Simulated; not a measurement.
A periodic model of amorphous Ti20O39Cl2:

```yaml
crystal:
  lattice:
    - [9.25707, 0.06829, -0.02481]
    - [0.06829, 9.13460, -0.04382]
    - [-0.02481, -0.04382, 9.26642]
  atoms:
    - { symbol: Ti, position: [0.42013, 0.38398, 0.10653] }
    - { symbol: Ti, position: [0.67451, 0.69436, 0.59792] }
    - { symbol: Ti, position: [0.10586, 0.93902, 0.43758] }
    - { symbol: Ti, position: [0.09955, 0.81882, 0.87500] }
    - { symbol: Ti, position: [0.14464, 0.05537, 0.08427] }
    - { symbol: Ti, position: [0.50942, 0.04566, 0.15733] }
    - { symbol: Ti, position: [0.09447, 0.16039, 0.68307] }
    - { symbol: Ti, position: [0.47243, 0.65355, 0.29847] }
    - { symbol: Ti, position: [0.75772, 0.33028, 0.76142] }
    - { symbol: Ti, position: [0.24172, 0.39158, 0.43952] }
    - { symbol: Ti, position: [0.94501, 0.61038, 0.31277] }
    - { symbol: Ti, position: [0.82140, 0.62945, 0.96129] }
    - { symbol: Ti, position: [0.62538, 0.29641, 0.39364] }
    - { symbol: Ti, position: [0.45692, 0.76818, 0.98048] }
    - { symbol: Ti, position: [0.79841, 0.24766, 0.09424] }
    - { symbol: Ti, position: [0.99133, 0.54416, 0.64595] }
    - { symbol: Ti, position: [0.07695, 0.41956, 0.00885] }
    - { symbol: Ti, position: [0.72135, 0.94723, 0.86005] }
    - { symbol: Ti, position: [0.29590, 0.70786, 0.61975] }
    - { symbol: Ti, position: [0.42569, 0.41359, 0.69666] }
    - { symbol: O, position: [0.55012, 0.12094, 0.34035] }
    - { symbol: O, position: [0.63256, 0.70171, 0.92450] }
    - { symbol: O, position: [0.30500, 0.34813, 0.25794] }
    - { symbol: O, position: [0.68805, 0.87558, 0.67935] }
    - { symbol: O, position: [0.79934, 0.30388, 0.27642] }
    - { symbol: O, position: [0.26964, 0.38892, 0.96998] }
    - { symbol: O, position: [0.84311, 0.61945, 0.49771] }
    - { symbol: O, position: [0.06591, 0.50134, 0.17994] }
    - { symbol: O, position: [0.05408, 0.48128, 0.45905] }
    - { symbol: O, position: [0.46423, 0.84349, 0.18150] }
    - { symbol: O, position: [0.82039, 0.64986, 0.15662] }
    - { symbol: O, position: [0.42143, 0.59312, 0.09139] }
    - { symbol: O, position: [0.03058, 0.77852, 0.34797] }
    - { symbol: O, position: [0.99458, 0.02433, 0.58056] }
    - { symbol: O, position: [0.01351, 0.21928, 0.05560] }
    - { symbol: O, position: [0.11526, 0.04655, 0.27636] }
    - { symbol: O, position: [0.02897, 0.58927, 0.89570] }
    - { symbol: O, position: [0.77201, 0.14106, 0.85361] }
    - { symbol: O, position: [0.15207, 0.84765, 0.05968] }
    - { symbol: O, position: [0.44413, 0.34919, 0.51464] }
    - { symbol: O, position: [0.79677, 0.55202, 0.73780] }
    - { symbol: O, position: [0.59818, 0.73937, 0.42291] }
    - { symbol: O, position: [0.88511, 0.82269, 0.89613] }
    - { symbol: O, position: [0.56047, 0.46561, 0.28754] }
    - { symbol: O, position: [0.53971, 0.96276, 0.95050] }
    - { symbol: O, position: [0.27900, 0.88141, 0.52500] }
    - { symbol: O, position: [0.57550, 0.37861, 0.82342] }
    - { symbol: O, position: [0.17731, 0.22118, 0.51286] }
    - { symbol: O, position: [0.23916, 0.49012, 0.66127] }
    - { symbol: O, position: [0.82781, 0.41177, 0.97870] }
    - { symbol: O, position: [0.49270, 0.61399, 0.65982] }
    - { symbol: O, position: [0.58172, 0.24585, 0.08468] }
    - { symbol: O, position: [0.33219, 0.10940, 0.09487] }
    - { symbol: O, position: [0.08760, 0.72520, 0.65986] }
    - { symbol: O, position: [0.98739, 0.33058, 0.72819] }
    - { symbol: O, position: [0.72068, 0.29810, 0.57116] }
    - { symbol: O, position: [0.31290, 0.76743, 0.82922] }
    - { symbol: O, position: [0.32300, 0.61412, 0.41815] }
    - { symbol: O, position: [0.10002, 0.01803, 0.85169] }
    - { symbol: Cl, position: [0.78555, 0.98824, 0.15352] }
    - { symbol: Cl, position: [0.34787, 0.16087, 0.75612] }
```

Methods: PBE, scalar-relativistic without spin-orbit coupling; r2SCAN, scalar-relativistic without spin-orbit coupling; HSE06, scalar-relativistic without spin-orbit coupling. Neutral PBE cell, which sets geometry, pressure and energy: sampling: a 2×2×2 Γ-centred mesh; Fermi-Dirac width 0.02 eV; no spin polarisation. Exact exchange is cut at the faces of this 9 Å cell, which leaves hybrid gaps a finite-size error.

Preparation: random packing, a CHGNet melt and quench, and a DFT relaxation. Oxygen atoms (not Cl) were pushed apart under 1.9 Å during the dynamics, to hinder O-O bonds. The hot cell started wider than the set density and was brought back towards it in steps. It is the lowest in DFT energy of 2 quenches. It is a model cell: composition and starting density were chosen by hand, and all elements were melted together. No dispersion term was used. Its density started from a set value of 3.54 and ended at 3.50 g/cm³. Cooling (nominally 300 K/ps over its main leg) ran many orders faster than in experiment, which tends to leave more defects and strain. One small periodic cell is one sample of the glass; other quenches scatter about these values. Volume and shape were free in the relaxation.

Problem. Give the pressure, the energy against reference phases and the spacing of the highest filled and lowest empty levels.

Solution. 
```yaml
Pressure on a 2×2×2 Γ-centred mesh: 0.07 GPa
Largest force and stress component on that mesh (the relaxation ran on the zone centre alone): 0.10 eV/Å and 0.1 GPa
Energy relative to anatase TiO2 + TiCl4 gas (lowest mix at this level among the phases computed, not always the ambient ones): 0.121 eV/atom
Level gap on a 2×2×2 Γ-centred mesh (PBE): 2.50 eV
Level gap at the zone centre (PBE): 2.53 eV
Level gap at the zone centre (r2SCAN): 2.86 eV
Level gap at the zone centre (HSE06): 3.97 eV
Distance between the nearest levels spread over more than a fifth of the atoms or a third of the atoms of their main element (six at least) (PBE, zone centre): 2.73 eV
```

Problem. At PBE and the zone centre, how localised are the states just below and above the Fermi level (participation number: the atoms over which a state spreads)?

Solution. The highest filled state is spread over 4.2 atoms' worth, largest on Cl61, with weights by element (charge in smoothed Voronoi cells) Cl 0.47, O 0.47, Ti 0.06. The lowest empty state is spread over 13.8 atoms' worth, largest on Ti15, with weights by element (charge in smoothed Voronoi cells) Ti 0.82, O 0.17, Cl 0.01.

At PBE the levels at the filled edge of the gap are localised (band-tail or defect states).

Bonds are counted up to Ti-Ti 3.12 Å, Ti-O 2.54 Å, Ti-Cl 2.88 Å, O-O 1.58 Å, O-Cl 2.02 Å, Cl-Cl 2.45 Å. Two cations that share two anions don't count as bonded, nor two that share one unless they lie closer than Ti-Ti 3.04 Å.

Added carriers, by the program with PBE, scalar-relativistic without spin-orbit coupling on the zone centre alone. Charged cells keep the cell fixed and stand in a uniform background, with no image correction, at a width of 0.01 eV; where the count is odd the moment is locked at 1 μB, unless the neutral cell bore moments. Each starts from the undistorted neutral geometry alone. PBE's self-interaction favours spread-out carriers, so it can miss traps that a hybrid finds.

Problem. What happens at PBE when the cell takes an extra electron and the atoms relax?

Solution. Relaxation lowers the charged cell by 0.06 eV. The largest moves are O22 0.05 Å, Ti9 0.05 Å, O37 0.04 Å, O45 0.04 Å. The level that holds the added charge spreads over 13.7 atoms' worth, most on Ti15 (weight 0.17): a partly localised carrier. No bond crosses its cut-off with a change of over 0.15 Å (metal-metal contacts aside). Made neutral again at that geometry, the cell lies +0.09 eV from the neutral start.

Problem. What happens at PBE when the cell takes a hole and the atoms relax?

Solution. Relaxation lowers the charged cell by 0.34 eV. The largest moves are O48 0.27 Å, Cl61 0.23 Å, Ti7 0.17 Å, Ti20 0.12 Å. The level that was emptied spreads over 3.2 atoms' worth, most on O48 (weight 0.40): a localised (trapped) carrier, which neighbours of that atom can share. No bond crosses its cut-off with a change of over 0.15 Å (metal-metal contacts aside). Made neutral again at that geometry, the cell lies +1.02 eV from the neutral start.
